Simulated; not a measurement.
CdTe in the zinc blende type, held in plane at the (001) lattices named and relaxed along the normal at PBE; compressive side. Left out are strains over 5 %, unequal in-plane strains and gaps under 0.1 eV.

Levels used, each named beside its values: PBE (plane waves to 420 eV, PAW); HSE06 with spin-orbit coupling (plane waves to 420 eV, PAW). Geometries and values that name no level are of the first. Values not marked SOC have no spin–orbit coupling. HSE06 ran on meshes of its own (4×4×3); its edges and gaps are taken over the mesh and over extra points off it, mostly where PBE has its edges.

```tsv
in-plane lattice of	in-plane strain (%)	HSE06+SOC gap (eV)
CdSe +2 %	-4.490	1.07
MgTe -2 %	-3.590	1.09
CdTe -3 %	-2.990	1.10
InSb -3 %	-2.640	1.11
MgTe -1 %	-2.610	1.11
CdTe -2 %	-1.990	1.12
InSb -2 %	-1.640	1.12
MgTe	-1.630	1.12
InSb -1 %	-0.6400	1.13
```

Does y = a + b x describe these rows, with x the second column and y the third?

Roughly. The gap falls steadily as the compression grows, by 0.06 eV over these rows, and a line follows it to within about the rounding of 0.01 eV. The fall looks somewhat steeper at large strain, but values rounded this way barely resolve the bend.
